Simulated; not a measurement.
## BeTe: uniaxial strain ε_zz = −3.00 %

The reference is BeTe in the zinc blende structure (space group F-43m, No. 216; a = 5.604 Å). Axes: x, y, z lie along the cube axes.

One thing is altered: uniaxial strain ε_zz = −3.00 %, all other strain components held at zero, atoms relaxed at fixed cell.

Level of theory: plane-wave PAW DFT at the PBEsol level (unnamed code 420 eV), scalar-relativistic without spin-orbit coupling. Settings: 10×10×10 k-points, 0.05 eV Fermi–Dirac smearing.

```json
[
 {"quantity": "volume per atom", "base": "22.00 Å³", "changed": "21.34 Å³", "shift": "-0.66 Å³"},
 {"quantity": "space group", "base": "F-43m (No. 216)", "changed": "I-4m2 (No. 119)", "shift": "–"},
 {"quantity": "shortest interatomic distance", "base": "2.427 Å", "changed": "2.403 Å", "shift": "-0.024 Å"},
 {"quantity": "energy relative to the base (free energy F)", "base": "0 meV/atom", "changed": "+6.4 meV/atom", "shift": "+6.4 meV/atom"},
 {"quantity": "pressure (mean of the normal stresses, compression positive)", "base": "0.1 kbar", "changed": "19.5 kbar", "shift": "+19.46 kbar"},
 {"quantity": "band gap", "base": "1.84 eV", "changed": "1.51 eV", "shift": "-0.324 eV"},
 {"quantity": "gap character", "base": "–", "changed": "indirect, Γ → M", "shift": "–"},
 {"quantity": "smallest direct gap", "base": "3.61 eV", "changed": "3.44 eV", "shift": "-0.17 eV"},
 {"quantity": "electron mass", "base": "1.4 mₑ along k, 0.25 mₑ across (at X)", "changed": "1.3 mₑ along k, 0.25 mₑ across (at X)", "shift": "–"},
 {"quantity": "hole mass", "base": "–", "changed": "0.20 mₑ along z, 0.31 mₑ across (at Γ)", "shift": "–"},
 {"quantity": "valence-band top at Γ (three highest levels, from the VBM)", "base": "0.00, 0.00, 0.00 eV", "changed": "0.00, -0.16, -0.16 eV", "shift": "–"},
 {"quantity": "stress (xx, yy, zz, yz, xz, xy; compression positive)", "base": "–", "changed": "(1.37, 1.37, 3.12, 0.00, 0.00, 0.00) GPa", "shift": "–"}
]
```

Final structure:

```
BeTe
1.0
    0.00000     2.80217     2.71810
    2.80217     0.00000     2.71810
    2.80217     2.80217     0.00000
Be Te
1 1
Direct
  0.00000   0.00000   0.00000
  0.25000   0.25000   0.25000
```

Spin-orbit coupling, missing from the scalar runs, can matter with Te. Masses are band curvatures over ±0.01 Å⁻¹ around the edge. Along k means along the line from Γ to the band edge. No phonon test of stability was made. k-point labels follow each cell's own Brillouin zone.
